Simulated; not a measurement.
Consider RbAu₅ (space group P6/mmm, No. 191; a = 5.767 Å, c = 4.434 Å).

Levels (PAW): PBEsol (420 eV, no spin-orbit coupling); PBEsol+SOC (420 eV, spin-orbit coupling included).

The geometry is relaxed with PBEsol.

| Property | Result |
|---|---|
| PBEsol pressure | 0.0 GPa |

Predict the pressure from PBEsol+SOC.

The pressure goes from zero to -1.0 GPa.

Single points use the geometry relaxed with PBEsol. The spin-orbit shifts are approximate. Whether these cells are dynamically stable was not tested.
